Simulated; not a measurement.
Output of an unnamed-code run (abridged):

```
WARN output.stress: scf.convergence.dr2_threshold = 1e-7 eV (the SCF's general default) is looser than the 2e-10 eV advised for a printed stress (1e-10 eV for …
WARN output.stress: scf.exx.energy_threshold = 1e-6 eV is looser than the 2e-8 eV advised for a stress under a hybrid functional (1e-8 eV for each atom of the …
Pseudopotentials: kind: paw
Pseudopotential: Ca, paw, valence charge 10
Pseudopotential: O, paw, valence charge 6
davidson cushion auto → on  (no smearing: the cushion is to keep the highest requested band from converging to the state above it …
Crystal: 2 atoms, lattice volume = 26.808 Å³
Basis set: ecut = 420 eV, 531 PW (Γ), exchange–correlation on 48×48×48 points (8 copies of the dense FFT grid, shifted against one another)
Bands: 12, of which v1, the nominal top of the filled ones, is band 8 counted from 1 (7 counted from 0)
Symmetry: 48 space group operations
Space group: Fm-3m (ITA 225), of the structure as read, at distance tolerance 3.0e-5 Å
k-points: 29 of 512
PAW frozen core: Ca, regenerated for the run's functional, and the local potential with it
PAW frozen core: O, regenerated for the run's functional, and the local potential with it
Initial density: superposition of atomic densities (neutral atoms: chi_scale 0, normalization atom), corrected by the library's trained network
Initial wavefunctions: pseudopotential atomic-orbital guess
Eigensolver: davidson
Functional: x = pbe(κ = 0.804, μ = 0.2195149727645171), c = pbe(β = 0.06672455060314922), warm-up for x = 0.75 pbe(κ = 0.804, μ = 0.2195149727645171) + 0.25 exact, c = pbe(β = 0.06672455060314922)
   [... inner SCF lines left out ...]
SCF 1 stopped early in 2 iterations: F = -2387.699172 eV  dr2 = 2.98e-5
Functional: x = 0.75 pbe(κ = 0.804, μ = 0.2195149727645171) + 0.25 exact, c = pbe(β = 0.06672455060314922)
Exchange kernel: α = 0.2500, full range, Wigner–Seitz truncation, v(0) = 19873.0418 eV·Å³, q-mesh 8×8×8, nearest image of the exchange supercell L = 26.87 Å, …
SCF 2 stopped early in 6 iterations: F = -2388.637532 eV  dr2 = 8.11e-6
hybrid outer 1: dexx = +1.052e-2 eV, tail = 3.44e-5 eV
Exchange kernel: α = 0.2500, full range, Wigner–Seitz truncation, v(0) = 19873.0418 eV·Å³, q-mesh 8×8×8, nearest image of the exchange supercell L = 26.87 Å, …
SCF 3 converged in 3 iterations: F = -2388.637634 eV  dr2 = 9.64e-9
hybrid outer 2: dexx = +7.007e-7 eV, tail = 2.92e-8 eV, Δε = 4.49e-3 eV (about 1.78e-4 eV left of the loop's levels)
hybrid SCF converged: 2 outer / 9 inner (+2 warm-up), last move |dexx| = 7.01e-7 eV, tail = 2.92e-8 eV
Stability not checked (fock_operator)
Free energy (F): -2388.637634 eV
Frozen-core exchange: fock
Harris-Foulkes:  -2388.637634 eV  (|F-HF|=1.19e-9)
Internal energy: -2388.637634 eV  (E = F + TS)
E sigma→0 (E₀):  -2388.637634 eV
Fermi energy:    6.620556 eV
--- Per-component energies (eV) ---
  E_band       = -132.676637
  E_kinetic    = 458.366734
  E_local      = -872.385836  (includes V_loc(G=0)·N_el)
  E_nonlocal   = 110.199927
  E_hartree    = 289.783966
  E_xc         = -164.725251
  E_vxc        = -207.227776  (∫ρ·V_xc dr)
  E_exx        = -55.092621  (= α·E_x^exact, valence–valence)
  E_paw        = -1011.478950  (= ΣΔE_a)
  E_vpaw       = -91.014994  (= ΣTr[D̂ρ^β])
  E_aug_tail   = 0.002374  (compensation charges beyond the density's cutoff)
  E_ewald      = -1143.137366
  E_core_change = -0.170616  (= ΣΔE_core)
  E_smearing   = -0.000000  (= −TS)
  E_closure    = 0.000004  (closes the sum)
  Σ components = -2388.637634   (vs F -2388.637634, Δ=-9.09e-13)
--- Forces (eV/Å), atoms counted from 1 ---
  atom   1  Ca    -0.00000000    -0.00000000     0.00000000
  atom   2  O      0.00000000    -0.00000000    -0.00000000
  max |Σ_I F_I| component: 1.36e-29 eV/Å
--- Stress (GPa, compression-positive) ---
        3.554064       0.000000       0.000000
        0.000000       3.554064      -0.000000
        0.000000       0.000000       3.554064
  P = ⅓ Tr σ = 3.5541 GPa (35.541 kbar)
  The stress holds the Pulay correction. Without it, at fixed plane waves, as pw.x and ABINIT print it: P = 3.2514 GPa
--- Band table (eV; the first three rows and the last of 29) ---
  k-point 0: bands = ["-33.4687", "-12.7179", "-12.7179", "-12.7179", "-10.4991", "6.6206", "6.6206", "6.6206", "13.9003", "15.6772", "15.6772", "15.6772"]
  k-point 1: bands = ["-33.4507", "-13.0319", "-12.7261", "-12.7261", "-10.1725", "6.0553", "6.3895", "6.3895", "14.6207", "15.6004", "15.9809", "15.9809"]
  k-point 2: bands = ["-33.4072", "-13.5937", "-12.7459", "-12.7459", "-9.5776", "4.9479", "5.8877", "5.8877", "15.6116", "16.2164", "16.7872", "16.7872"]
  k-point 28: bands = ["-33.3070", "-13.3165", "-13.2130", "-13.2130", "-9.6786", "5.1713", "5.4562", "5.4562", "15.6987", "15.6987", "18.2229", "19.5959"]
```

The structure:

```xyz
2
Lattice="0.0000 2.3754 2.3754 2.3754 0.0000 2.3754 2.3754 2.3754 0.0000" Properties=species:S:1:pos:R:3 pbc="T T T"
Ca     0.0000     0.0000     0.0000
O      2.3754     2.3754     2.3754
```

### Question
Write an input that gives this output.

### Answer
Other spellings and defaults could give the same log, and not every line can be read from it. The input that was run (DFT, PBE0, plane waves, default PAW files made with PBE):

Unnamed-code input:
```yaml
# CaO
crystal:
  lattice:
    - [0.00000000, 2.37543300, 2.37543300]
    - [2.37543300, 0.00000000, 2.37543300]
    - [2.37543300, 2.37543300, 0.00000000]
  atoms:
    - { symbol: Ca, position: [0.00000000, 0.00000000, 0.00000000] }
    - { symbol: O, position: [0.50000000, 0.50000000, 0.50000000] }
basis:
  ecutwfc: 420.0
kpoints:
  mp_grid: { grid: [8, 8, 8] }
hamiltonian:
  xc: pbe0
  pseudopotentials: { kind: paw }
scf:
  occupations: { method: fixed }
output:
  forces: true
  eigenvalues: true
  stress: true
```

The starting cell comes from a database of computed structures (which also holds hypothetical and non-ambient phases and stackings), without a prior relaxation at this level. Its lattice was rescaled by a random factor within 2.5 % of one. With a pressure of about 4 GPa the cell is away from its equilibrium volume at this level. The unnamed code's pressure includes its estimate of the finite-basis (Pulay) stress.

The unnamed code is a quantum-chemistry and plane-wave program.
